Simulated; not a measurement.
Start of a relaxation of Ag(Ga,In)S2 alloy cell Ag4Ga3InS8 (chalcopyrite start), prepared with a machine-learned potential:

```
CELL_PARAMETERS angstrom
      5.81128     0.00000     0.00000
      0.00000     5.81128     0.00000
      0.00000     0.00000    10.82164
ATOMIC_POSITIONS crystal
  Ag 0.00000 0.00000 0.00000
  Ag 0.50000 0.50000 0.50000
  Ag 0.00000 0.50000 0.24393
  Ag 0.50000 0.00000 0.75607
  In 0.00000 0.00000 0.50000
  Ga 0.50000 0.50000 0.00000
  Ga 0.50000 0.00000 0.24176
  Ga 0.00000 0.50000 0.75824
  S  0.22965 0.26705 0.63744
  S  0.71620 0.74940 0.12051
  S  0.74940 0.28380 0.87949
  S  0.26705 0.77035 0.36256
  S  0.28380 0.25060 0.12051
  S  0.77035 0.73295 0.63744
  S  0.73295 0.22965 0.36256
  S  0.25060 0.71620 0.87949
```

Computed with PBE (plane waves to 420 eV, PAW). No spin–orbit coupling. Its k-point mesh 4×4×2, Fermi–Dirac width 0.01 eV.

Held fixed: nothing of the cell; free forces relaxed under 0.03 eV/Å.

Task: What does it relax into, and how much energy is released?

Result: The energy falls by 0.024 eV, and the end has space group P-4, which the start had and the run cannot lower.

```
CELL_PARAMETERS angstrom
      5.80738     0.00000     0.00000
      0.00000     5.80738     0.00000
      0.00000     0.00000    10.86388
ATOMIC_POSITIONS crystal
  Ag 0.00000 0.00000 0.00000
  Ag 0.50000 0.50000 0.50000
  Ag 0.00000 0.50000 0.24322
  Ag 0.50000 0.00000 0.75678
  In 0.00000 0.00000 0.50000
  Ga 0.50000 0.50000 0.00000
  Ga 0.50000 0.00000 0.24225
  Ga 0.00000 0.50000 0.75775
  S  0.22619 0.26406 0.63568
  S  0.71478 0.75076 0.12089
  S  0.75076 0.28522 0.87911
  S  0.26406 0.77381 0.36432
  S  0.28522 0.24924 0.12089
  S  0.77381 0.73594 0.63568
  S  0.73594 0.22619 0.36432
  S  0.24924 0.71478 0.87911
```
